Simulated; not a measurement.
An H-capped BN nanowire along [111], 38 atoms a period besides the caps, stretched and compressed along its axis from its relaxed period of 6.369 Å, atoms relaxed at each length.

Level of theory: PBE (plane waves to 420 eV, PAW). Mesh 1×1×6. No spin polarisation. Periodic along z alone, with about 11 Å of vacuum beside it. An idealised model, cut from the lattice of cubic (zinc-blende) BN. Symmetry and one short period hold its shape; lower forms weren't sought. Buckling under compression is shut out by symmetry and the short period. Energies are free energies at a Fermi–Dirac width of 0.02 eV, from the unstrained cell.

| strain (%) | energy (meV a period) | axial force (nN) | PBE gap (eV) |
|---|---|---|---|
| -3.0 | (withheld) | (withheld) | (withheld) |
| -1.5 | +121 | -4.09 | 4.97 |
| 0.0 | 0 | -0.03 | 5.00 |
| +1.5 | +110 | +3.65 | 5.01 |
| +3.0 | (withheld) | (withheld) | (withheld) |
| +6.0 | +1584 | +12.17 | 4.91 |

What belongs in the gaps?


- +3.0, energy (meV a period): +427
- +3.0, axial force (nN): +6.93
- +3.0, PBE gap (eV): 5.00
- -3.0, energy (meV a period): +498
- -3.0, axial force (nN): -8.56
- -3.0, PBE gap (eV): 4.93
